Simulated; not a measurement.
# CsSnI3, response to strain

Take CsSnI$_{3}$ in the cubic perovskite structure (space group Pm-3m, No. 221; a = 6.2713 Å) as the base. Axes: x, y, z lie along the cube axes.

Strains are applied to the cell and any free atomic positions relax; under biaxial strain the out-of-plane vector relaxes too.

All numbers come from PBE, spin-orbit coupling left out.

```csv
case,hole mass,band gap,out-of-plane strain
base,0.048 mₑ (at R),0.45 eV,–
"biaxial strain +0.50 %, plane normal [111], relaxed out of plane",0.052 mₑ (at R),0.48 eV,-0.09 %
"biaxial strain +1.00 %, plane normal [111], relaxed out of plane",0.054 mₑ (at R),0.49 eV,-0.67 %
"biaxial strain +1.50 %, plane normal [111], relaxed out of plane",0.056 mₑ (at R),0.49 eV,-1.25 %
"biaxial strain +2.00 %, plane normal [111], relaxed out of plane",0.058 mₑ (at R),0.50 eV,-1.83 %
"biaxial strain +2.50 %, plane normal [111], relaxed out of plane",0.060 mₑ (at R),0.50 eV,-2.40 %
```

With I present, leaving out spin-orbit coupling can change the band edges. Effective masses come from finite differences of ±0.01 Å⁻¹. No phonon test of stability was made. Many cubic perovskites are stable only at high temperature; tilts and polar distortions were not tested.
